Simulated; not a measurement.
```
CELL_PARAMETERS angstrom
      4.02276     2.32254     3.34517
     -4.02276     2.32254     3.34517
      0.00000    -4.64508     3.34517
ATOMIC_POSITIONS crystal
  Rb 0.99013 0.99013 0.99013
  Si 0.51126 0.51126 0.51126
  I  0.48540 0.48540 0.98379
  I  0.98379 0.48540 0.48540
  I  0.48540 0.98379 0.48540
```

Relaxed-ion tensors in this frame from DFT at the PBEsol level. Proper piezoelectric stress tensor e (C/m²):

```
 0.00   0.00   0.00   0.00   1.12   0.31
 0.31  -0.31   0.00   1.12   0.00   0.00
 0.53   0.53   1.42   0.00   0.00   0.00
```

Stiffness C (GPa):

```
33.5   9.5   8.4   2.3   0.0   0.0
 9.5  33.5   8.4  -2.3   0.0   0.0
 8.4   8.4  21.0   0.0   0.0   0.0
 2.3  -2.3   0.0   9.6   0.0   0.0
 0.0   0.0   0.0   0.0   9.6   2.3
 0.0   0.0   0.0   0.0   2.3  12.0
```

The cell was generated from a structure type, relaxed within its symmetry, and need not be the phase found at ambient conditions. Spin-orbit coupling is not included. Rb is the large-site (A) cation and Si the one bonded closest to the anions (B).

Task: Obtain the piezoelectric strain tensor d.

Result: d = e S with S = C⁻¹, in pC/N:

```
 0.0   0.0   0.0   0.0   116   3.6
 1.8  -1.8   0.0   116   0.0   0.0
-1.0  -1.0  68.5   0.0   0.0   0.0
```
Away from Γ the polar cell without biaxial strain shows weak imaginary modes on a 2×2×2 mesh, up to 14i cm⁻¹ at (½, ½, ½) and 13i cm⁻¹ at (0, ½, ½). The tensors thus belong to a structure held in its five-atom cell, which could distort further in a larger one.

The PAW data sets were generated under PBE and serve the other functionals too.
